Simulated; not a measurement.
Li$_{2}$S (Fm-3m), PBEsol, rigid bands: N_v = 1.78e20 cm⁻³ at 300 K and a hole conductivity mass of 1.12 mₑ.

### Question
For 1e16 holes per cm³ at 300 K, place the Fermi level, estimate the Seebeck coefficient of a parabolic band with constant τ, and give mobility and conductivity for τ = 5 fs.

### Answer
The level lies k_BT ln(N_v/p) = 0.253 eV above the valence-band maximum. S ≈ +(k_B/e)[ln(N_v/p) + 5/2] = 1059 μV/K, against 1051 μV/K from the full bands (mean over directions). μ = eτ/m = 7.85 cm²/(V·s) and σ = peμ = 0.0126 S/cm. τ is assumed, not computed.

Band transport and this doping are assumed; polarons and phonon drag are left out. Spin-orbit coupling is left out; where it splits the top of the valence band, N_v and the p-type Seebeck coefficient come out somewhat high without it.

Formula and space group known from diffraction (Crystallography Open Database), not checked to be the room-temperature form: Li2S (Fm-3m).
